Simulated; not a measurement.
**Convergence study of the plane-wave cutoff for Be (P-3m1, 2 atoms in the cell)**

```yaml
crystal:
  lattice:
    - [1.13928, -1.97328, 0.00000]
    - [1.13928, 1.97328, 0.00000]
    - [0.00000, 0.00000, 3.56210]
  atoms:
    - { symbol: Be, position: [0.33333, 0.66667, 0.26404] }
    - { symbol: Be, position: [0.66667, 0.33333, 0.75000] }
```

Level of theory: PBE (plane waves, PAW).

Base settings: basis.ecutwfc = 420 eV; kpoints.mp_grid.grid = 16 16 9; hamiltonian.xc = pbe; hamiltonian.pseudopotentials = {kind: paw} (the program's default PAW files); scf.occupations.method = fermi_dirac; scf.occupations.width = 0.1 eV.

The second cell is the first with its lattice scaled by 0.98.

The mesh stays at the base's, so the ladder's end is converged at best in this setting alone.

The first pressure column holds the program's estimate of the finite-basis (Pulay) stress, which hides part of the cutoff error; the other is without it.

Only quantities that move along the ladder and can be compared are tabulated.

The count of work is k-points × plane waves × bands × iterations; it is no time. 

The starting cell has typed, rounded lattice constants, without a prior relaxation at this level. Its lattice was rescaled by up to half a per cent. One atom was moved a little off its site on purpose.

Steps (basis.ecutwfc): 145 eV; 170 eV; 190 eV; 210 eV; 230 eV; 250 eV; 295 eV; 335 eV; 380 eV; 420 eV; 460 eV; 505 eV; 565 eV; 630 eV; 735 eV; 840 eV; 1010 eV.

Task: What is the coarsest basis.ecutwfc that holds the forces within 0.005 eV/Å of the last step, with all finer ones?

Result: 250 eV, at 0.12 of the last step's count of work; the step before is off by 0.012 eV/Å.

Task: What is the coarsest basis.ecutwfc that holds the energy of the compressed cell less the first within 2 meV/atom of the last step, with all finer ones?

Result: 170 eV, at 0.085 of the last step's count of work; the step before is off by 9.5 meV/atom.

Task: What is the coarsest basis.ecutwfc that holds the pressure within 0.2 GPa of the last step, with all finer ones?

Result: 295 eV, at 0.16 of the last step's count of work; the step before is off by 0.64 GPa.

| basis.ecutwfc | free energy less the last step's (meV/atom) | energy of the compressed cell less the first (meV/atom) | pressure (GPa) | pressure without the Pulay estimate (GPa) | largest difference of a force vector from the last step's (eV/Å) | count of work / last |
|---|---|---|---|---|---|---|
| 145 eV | 212.47 | 17.17 | 1.10 | -8.28 | 0.105 | 0.048 |
| 170 eV | 132.08 | 6.21 | -1.74 | -6.89 | 0.030 | 0.085 |
| 190 eV | 94.10 | 5.87 | -1.66 | -5.79 | 0.003 | 0.087 |
| 210 eV | 64.82 | 7.64 | -1.05 | -4.70 | 0.015 | 0.097 |
| 230 eV | 41.87 | 9.02 | -0.66 | -3.72 | 0.012 | 0.12 |
| 250 eV | 24.89 | 9.41 | -0.58 | -2.91 | 0.004 | 0.12 |
| 295 eV | 6.46 | 8.05 | -1.10 | -1.84 | 0.004 | 0.16 |
| 335 eV | 2.26 | 7.53 | -1.26 | -1.50 | 0.001 | 0.20 |
| 380 eV | 0.79 | 7.57 | -1.24 | -1.34 | 0.000 | 0.25 |
| 420 eV | 0.23 | 7.62 | -1.22 | -1.26 | 0.000 | 0.27 |
| 460 eV | 0.06 | 7.62 | -1.22 | -1.23 | 0.000 | 0.30 |
| 505 eV | 0.02 | 7.63 | -1.22 | -1.22 | 0.000 | 0.35 |
| 565 eV | 0.02 | 7.62 | -1.22 | -1.22 | 0.000 | 0.43 |
| 630 eV | 0.01 | 7.62 | -1.22 | -1.22 | 0.000 | 0.52 |
| 735 eV | 0.01 | 7.62 | -1.22 | -1.22 | 0.000 | 0.62 |
| 840 eV | 0.01 | 7.62 | -1.22 | -1.22 | 0.000 | 0.77 |
| 1010 eV | 0.00 | 7.62 | -1.22 | -1.22 | 0.000 | 1.0 |

The energy difference between the two cells stays within 1 meV/atom of the last step's from 295 eV on, the total only from 380 eV on: much of the error is common to both cells and cancels.

At the lowest cutoff the pressure without the Pulay estimate lies 7.1 GPa under the last step's, the usual sign of Pulay stress in an incomplete plane-wave basis.

Keys are those of the program.
